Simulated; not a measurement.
The reference is MgSe in the rock salt structure (space group Fm-3m, No. 225).

```yaml
crystal:
  lattice:
    - [0.00000, 2.75415, 2.75415]
    - [2.75415, 0.00000, 2.75415]
    - [2.75415, 2.75415, 0.00000]
  atoms:
    - { symbol: Se, position: [0.00000, 0.00000, 0.00000] }
    - { symbol: Mg, position: [0.50000, 0.50000, 0.50000] }
```

Cartesian axes are those of the cell as printed.

Computed with PBE (PAW; 420 eV plane waves; spin-orbit coupling left out), earlier PAW set.

The change: tensor shear ε_yz = −3.66 % (engineering shear γ = -0.0732); the atoms relax in the strained cell.

Question: Predict the stress tensor and what it implies for the stiffness.

Answer: Stress of the strained cell less that of the base (GPa, compression positive):
```
  -0.15    0.00    0.00
   0.00    0.22    3.14
   0.00    3.14    0.22
```

Then −Δσ/γ with γ = 2ε = -0.0732 gives secant stiffness values (nonlinear terms included at this strain): C44 ≈ 43 GPa.

As a check, the harmonic strain energy −½ V₀ Δσ:ε is 15 meV/atom; the computed energy rise is 15 meV/atom.

No phonon test of stability was made.
